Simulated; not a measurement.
**HfS2: Hf vacancy, symmetric start**

Start from a 24-atom supercell of HfS$_{2}$ in the CdI2 type structure (space group P-3m1, No. 164; a = 3.606 Å, c = 5.768 Å; layered, stacked along the Cartesian z axis) at its relaxed geometry.

One thing is altered: one Hf atom is removed, atoms relaxed at fixed cell.

Computed with PBE-D3(BJ), without spin-orbit coupling. Γ-centred 4×4×4 mesh, Fermi–Dirac width 0.01 eV.

```csv
quantity,base,changed,shift
pressure,0.0 GPa,0.9 GPa,+0.9 GPa
gap of the supercell,0.85 eV,1.23 eV,+0.38 eV
total moment of the cell,–,0.0 μB,–
energy gained by relaxation,–,1.18 eV,–
largest displacement of a host atom from its site in the perfect cell,–,0.83 Å,–
mean distance from the defect site to its nearest host atoms,2.54 Å,2.86 Å,+0.32 Å
```

The magnetic state is the one reached from the starting moments; the real material's order can differ, and small cells can't hold many antiferromagnetic ones. In so small a cell the defect repeats every few ångströms: this is an ordered compound, not a dilute defect. The defect started on the symmetric site and kept its symmetry, so it may sit on a saddle. With Hf present, leaving out spin-orbit coupling can change the band edges. Starting moments died away, wholly or in part, for Hf vacancy; another magnetic solution may exist. The defect cell is spin-polarised and ends with 0.0 μB.
